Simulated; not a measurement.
The starting structures come from a database of crystals and need not be the phases stable at ambient conditions.

By PBEsol, the system below comes out a metal.

Number of open channels of spin up (imposed ferromagnetic order) at the Fermi level over the two-dimensional zone of FeIr3 (Pm-3m, Cu3Au type, not sure to be the ambient phase, 4 atoms a cell, 13.9 Å³ an atom, -9 GPa at this level), current along the normal of (110), in fractions of the in-plane reciprocal vectors; no spin-orbit coupling.

Level of theory: PBEsol (plane waves, PAW).

```
|434665653332123335656643|
|454465564422222446556445|
|445532442554445524423554|
|443332254445554445223334|
|222334446666866664443322|
|222234255577777555243222|
|222242345777777754324222|
|224431548779897784513442|
|542233676788988767633224|
|224431548779897784513442|
|222242345777777754324222|
|222234255577777555243222|
|222334446666866664443322|
|443332254445554445223334|
|445532442554445524423554|
|454465564422222446556445|
|434665653332123335656643|
|666664662224042226646666|
```
Scale: ten equal steps from 0 (start of '0') to 10 (end of '9'), in the order '0123456789'; x runs from -0.500 to 0.458, y from -0.500 (bottom) to 0.444 (top).

Q: The cell's area is 20.61 Å². Estimate the mean number of channels and the conductance per area of one spin.

A: Mean 4.22 channels, 0 % of the zone closed; G/A = 3.874 × 10⁻⁵ S × 4.22 / 20.61 Å² = 0.79 × 10¹⁵ S/m².
